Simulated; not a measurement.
This concerns the formation energy of the neutral C_Si in Si (diamond, Fd-3m). Reaction: C (graphite) + 63 Si (diamond) → cell A.

Cell A: a supercell of 64 sites of Si (diamond, Fd-3m) with C on a Si site (4 Si at 2.02 Å); spin state with PBE: run without spin, k-point mesh 2×2×2.
```xyz
64
Lattice="10.8421 0.0000 0.0000 0.0000 10.8421 0.0000 0.0000 0.0000 10.8421" Properties=species:S:1:pos:R:3 pbc="T T T"
C      0.0000     0.0000     0.0000
Si     1.1638     1.1638     1.1638
Si    -0.0027     2.6454     2.6454
Si     1.3507     4.0343     4.0343
Si     2.6454    -0.0027     2.6454
Si     4.0343     1.3507     4.0343
Si     2.6454     2.6454    -0.0027
Si     4.0343     4.0343     1.3507
Si     0.0000     0.0000     5.4210
Si     1.3571     1.3571     6.7793
Si     0.0027     2.6454     8.1967
Si     1.3571     4.0628     9.4850
Si     2.6454     0.0027     8.1967
Si     4.0628     1.3571     9.4850
Si     2.7094     2.7094     5.4169
Si     4.0668     4.0668     6.7753
Si     0.0000     5.4210     0.0000
Si     1.3571     6.7793     1.3571
Si     0.0027     8.1967     2.6454
Si     1.3571     9.4850     4.0628
Si     2.7094     5.4169     2.7094
Si     4.0668     6.7753     4.0668
Si     2.6454     8.1967     0.0027
Si     4.0628     9.4850     1.3571
Si     0.0000     5.4210     5.4210
Si     1.3507     6.8078     6.8078
Si    -0.0027     8.1967     8.1967
Si     1.1638     9.6783     9.6783
Si     2.7094     5.4252     8.1327
Si     4.0343     6.8078     9.4914
Si     2.7094     8.1327     5.4252
Si     4.0343     9.4914     6.8078
Si     5.4210     0.0000     0.0000
Si     6.7793     1.3571     1.3571
Si     5.4169     2.7094     2.7094
Si     6.7753     4.0668     4.0668
Si     8.1967     0.0027     2.6454
Si     9.4850     1.3571     4.0628
Si     8.1967     2.6454     0.0027
Si     9.4850     4.0628     1.3571
Si     5.4210     0.0000     5.4210
Si     6.8078     1.3507     6.8078
Si     5.4252     2.7094     8.1327
Si     6.8078     4.0343     9.4914
Si     8.1967    -0.0027     8.1967
Si     9.6783     1.1638     9.6783
Si     8.1327     2.7094     5.4252
Si     9.4914     4.0343     6.8078
Si     5.4210     5.4210     0.0000
Si     6.8078     6.8078     1.3507
Si     5.4252     8.1327     2.7094
Si     6.8078     9.4914     4.0343
Si     8.1327     5.4252     2.7094
Si     9.4914     6.8078     4.0343
Si     8.1967     8.1967    -0.0027
Si     9.6783     9.6783     1.1638
Si     5.4210     5.4210     5.4210
Si     6.7753     6.7753     6.7753
Si     5.4169     8.1327     8.1327
Si     6.7793     9.4850     9.4850
Si     8.1327     5.4169     8.1327
Si     9.4850     6.7793     9.4850
Si     8.1327     8.1327     5.4169
Si     9.4850     9.4850     6.7793
```

Reference: C (graphite, P6₃/mmc), 4 atoms in the cell, k-point mesh 18×18×6 on the run's own vectors. Conventional cell: a = b = 2.4650 Å, c = 6.7411 Å, α = β = 90.00°, γ = 120.00°.

Reference: Si (diamond, Fd-3m), 64 atoms in the cell, a perfect crystal on lattice vectors that match the other cells', k-point mesh 2×2×2 on the run's own vectors.

All numbers come from an electronic-structure code, plane waves with PAW, its PAW set soft_1, cutoff 420 eV, 500 eV for r2SCAN. The structures are at rest with PBE+D3(BJ), within the held lattices; other levels are single points on them. HSE06 runs on coarser k-point meshes, mended by the PBE difference between the two meshes. Some cells are metallic or hold partly filled levels, where a hybrid on a coarse mesh is less sure. Neutral cells; Fermi-Dirac smearing of at most 0.05 eV in the solids, energies taken to zero width. The lattices are those relaxed with PBE+D3(BJ), so at other levels the solids can be strained, which adds to the spread. Larger cells are relaxed from a start prepared with the learned potential CHGNet till forces fall under 0.03 eV/Å, which some starts already meet. A dispersion term (D3(BJ), or D4 for r2SCAN) was computed beside these levels and is taken off wherever the name lacks it. No zero-point or thermal terms. Cells are local rest points, mostly with their start's symmetry. No correction for cell size. Mesh and cell size may move defect energies by 0.1 eV or more. Cell A has symmetry P-43m and got no random move, so less symmetric positions, which may lie lower, weren't tried.

Predict the value from PBE.

1.22 eV, for C (graphite) + 63 Si (diamond) → cell A.

How does the value move with the functional?


```
Level      value (eV)  less PBE
---------  ----------  --------
r2SCAN           1.41      0.19
r2SCAN+D4        1.47      0.25
HSE06            1.50      0.28
```

The levels span 0.28 eV, from PBE (1.22) to HSE06 (1.50).
